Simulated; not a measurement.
# A computed series for AlAs: point defects

The parent structure is a 16-atom supercell of AlAs in the zinc blende structure (space group F-43m, No. 216; a = 5.728 Å) at its relaxed geometry.

One neutral defect a cell, atoms relaxed at fixed cell.

All numbers come from PBE/PAW, no spin-orbit coupling.

```tsv
variant	pressure	largest displacement of a host atom from its site in the perfect cell
perfect supercell	0.0 GPa	–
P on a Al site, symmetric start	0.3 GPa	0.03 Å
P on a As site, symmetric start	-1.0 GPa	0.05 Å
Sb on a As site	[?]	[?]
```

**Question.** What belongs in the blanks?

**Answer.** 
- Sb on a As site, pressure: 2.3 GPa
- Sb on a As site, largest displacement of a host atom from its site in the perfect cell: 0.10 Å

The cell is small, so the values are those of an ordered compound at a high defect concentration; dilute-limit values will differ. The mesh was chosen for an insulator and is coarse for the gapless case, P on a Al site, which brings two extra electrons. Defects with a symmetric start kept the site's symmetry and may sit on a saddle; the others started slightly shaken. Seeded moments were not kept for P on a Al site, P on a As site and Sb on a As site.
